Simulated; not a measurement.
**Migration barriers: interstitial Li in spinel ZnGa2O4, charge state +1**

System: interstitial Li in spinel ZnGa2O4 (charge state +1). These are PBE, PAW (plane waves to 420 eV) values and carry that method's errors.

Cell of 56 host sites held at the relaxed PBE lattice; the Γ point alone; Fermi-Dirac width 0.01 eV, spin-restricted; finite-size errors left in. No zero-point or tunnelling terms. The charge state is imposed; whether it is stable for some Fermi level was not computed. Sites that were not tried may lie lower.

Barriers: single points on a 2×2×2 k-point mesh shifted by half a step at the bands' geometries.

```json
[
 {"Route": "one Li atom jumps by itself", "Start site over the lowest site run (eV)": "0.00", "Hop (Å)": "2.53", "Forward barrier (eV)": "0.37", "Backward barrier (eV)": "0.37", "Neighbours at the start": "O at 1.88, O at 1.99, O at 2.00, O at 2.35, O at 2.36; Zn at 2.16, Zn at 2.18 Å", "Neighbours at the saddle": "2 Ga at 2.24; 2 O at 1.78, 2 O at 1.91; Zn at 2.21 Å", "Saddle order": "not checked, on a symmetry element", "Forward, on the band's own sampling (eV)": "0.32"}
]
```

Paths come from nudged elastic bands with a climbing image.  A band can be held on a symmetry element, so unchecked saddle points there may be too high. A further band (one Li atom jumps by itself (a rearrangement that moves the defect's centre by under 1 Å), 0.74 Å) gave 0.019 eV forward on its own sampling, 0.019 eV above the lowest site run, but it is nearly flat, so it is not taken as a result. 1 more band(s) gave no usable saddle point.

The whole set of runs took around 1.2 core-hours (rough).
